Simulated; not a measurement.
A run: PtS2 with a change (biaxial strain −2.00 %, plane normal [001], relaxed out of plane); PBEsol-D3(BJ) (PAW; 420 eV plane waves; spin-orbit coupling left out).

Input:

Input:
```yaml
crystal:
  lattice:
    - [3.4883368, 0, 0]
    - [1.7441684, 3.0209882858, 0]
    - [0, 0, 4.4262920354]
  atoms:
    - { symbol: Pt, position: [0, 0, 0] }
    - { symbol: S, position: [0.3333333333, 0.3333333333, 0.2713592685] }
    - { symbol: S, position: [0.6666666667, 0.6666666667, 0.7286407315] }
basis: { ecutwfc: 420, ecutrho_ratio: 4, xc_grid: 2, fft_grid_basis: typed }
kpoints: { mp_grid: { grid: [19, 19, 13] } }
hamiltonian:
  xc: pbesol
  dispersion: d3bj
  pseudopotentials: { kind: paw }
scf: { occupations: { method: fermi_dirac, width: 0.1 } }
relax: { f_tol: 0.005, max_steps: 50, cell: { stress_tol: 0.01, fix: [a, b, gamma] } }
output: { forces: true, stress: true }
checkpoint: { write: state.ck, write_every: 1000 }
```

Output (explanatory and most iteration lines left out):

```
Relaxation: its limit of steps is 50 (relax.max_steps)
Pseudopotential: Pt, paw, valence charge 18
Pseudopotential: S, paw, valence charge 6
Crystal: 3 atoms, lattice volume = 46.645 Å³
Basis set: ecut = 420 eV, 921 PW (Γ), exchange–correlation on 48×48×60 points (8 copies of the dense FFT grid, shifted against one another)
Bands: 19, of which v1, the nominal top of the filled ones, is band 15 counted from 1 (14 counted from 0)
Symmetry: 12 space group operations
Space group: P-3m1 (ITA 164), of the structure as read, at distance tolerance 3.6e-5 Å
k-points: 460 of 4693
Functional: x = pbesol(κ = 0.804, μ = 0.12345679012345678), c = pbesol(β = 0.046)
SCF iter   1: F=—  HF=-14156.040541 eV  |F-HF|=—  |Δ(HF+E_count)|=         —  Δρ=4.81e-3  dr2=1.09e-2  ethr=1.77e-3  ⟨swp⟩=5.1  Hψ=42365  notcnv=0
SCF iter   2: F=—  HF=-14156.039358 eV  |F-HF|=—  |Δ(HF+E_count)|=   1.18e-3  Δρ=2.83e-3  dr2=3.80e-3  ethr=3.64e-5  ⟨swp⟩=1.8  Hψ=13390  notcnv=0
SCF 1 converged in 7 iterations: F = -14156.038567 eV  dr2 = 5.95e-9
relax step   1: F+E_penalty+E_count = -14156.03856744 eV  Δ(F+E_penalty+E_count) = +0.000e0 eV  max|allowed force component| = 3.800e-1 eV/Å  Δτ_max = 0.0000 Å  P = +7.155 GPa  Ω = 46.645 Å³  fix = [a, b, gamma]  reactions: a +8.988, b +8.988 GPa  (7 SCF iters, dr2 threshold 1.00e-7 eV, accepted)
[... steps on the carried basis left out ...]
relax step   5: F+E_penalty+E_count = -14156.05019087 eV  Δ(F+E_penalty+E_count) = +1.074e-6 eV  max|allowed force component| = 1.441e-5 eV/Å  Δτ_max = 0.0001 Å  P = +3.960 GPa  Ω = 47.297 Å³  energy of the carried Pulay correction = -1.395e-4 eV  fix = [a, b, gamma]  reactions: a +5.940, b +5.940 GPa  (4 SCF iters, dr2 threshold 3.94e-10 eV, accepted)
Crystal: 3 atoms, lattice volume = 47.297 Å³
SCF iter   1: F=—  HF=-14156.050338 eV  |F-HF|=—  |Δ(HF+E_count)|=         —  Δρ=4.34e-5  dr2=5.94e-8  ethr=9.56e-8  ⟨swp⟩=3.0  Hψ=67415  notcnv=0
SCF iter   2: F=—  HF=-14156.050328 eV  |F-HF|=—  |Δ(HF+E_count)|=   1.01e-5  Δρ=2.20e-5  dr2=1.46e-8  ethr=1.98e-10  ⟨swp⟩=2.6  Hψ=16236  notcnv=0
SCF 6 converged in 6 iterations: F = -14156.050329 eV  dr2 = 2.26e-13
SCF converged after 6 iterations
Free energy (F): -14156.050329 eV
Internal energy: -14156.038721 eV  (E = F + TS)
E sigma→0 (E₀):  -14156.044525 eV
Entropy (-TS):   -0.011608 eV (-3.869 meV/atom)
Fermi energy:    14.077947 eV
  E_disp       = -1.265492  (pairwise vdW)
--- Forces (eV/Å), atoms counted from 1 ---
  atom   1  Pt     0.00000000     0.00000000     0.00000000
  atom   2  S      0.00000000     0.00000000    -0.00004418
  atom   3  S     -0.00000000    -0.00000000     0.00004418
--- Stress (GPa, compression-positive) ---
        5.938668       0.000000       0.000000
        0.000000       5.938668       0.000000
        0.000000       0.000000       0.001433
  P = ⅓ Tr σ = 3.9596 GPa (39.596 kbar)
--- Relaxed structure (5 steps of the walk, 5 accepted, 1 SCFs on fresh bases) ---
  cell:  # Å, volume = 47.2971 Å³
    - [3.488336800025336, 5.734426575151112e-97, 6.2495719916927886e-18]
    - [1.744168400012668, 3.0209882857780586, 3.124785995846393e-18]
    - [7.929977039856871e-18, -1.5788050126859905e-33, 4.488149530836668]
  atoms:
    - { symbol: Pt, position: [-3.388675758769484e-36, 5.666813527227227e-35, 4.636507688359277e-69] }
    - { symbol: S, position: [0.33333333333333337, 0.3333333333333333, 0.27416141467660604] }
    - { symbol: S, position: [0.6666666666666667, 0.6666666666666666, 0.7258385853233938] }
```

With Pt present, leaving out spin-orbit coupling can change the band edges. This level pulls the layers of PtS₂ much too close together (c = 4.38 Å without strain) and makes it a metal, with and without the strain; real bulk PtS₂ is a semiconductor with clearly wider layer spacing. Stability against distortions was not tested. The final runs are not spin-polarised. The cell was made from PtS₂ in the CdI2 type structure (space group P-3m1, No. 164; layered) by this change: biaxial strain −2.00 %, plane normal [001], relaxed out of plane.
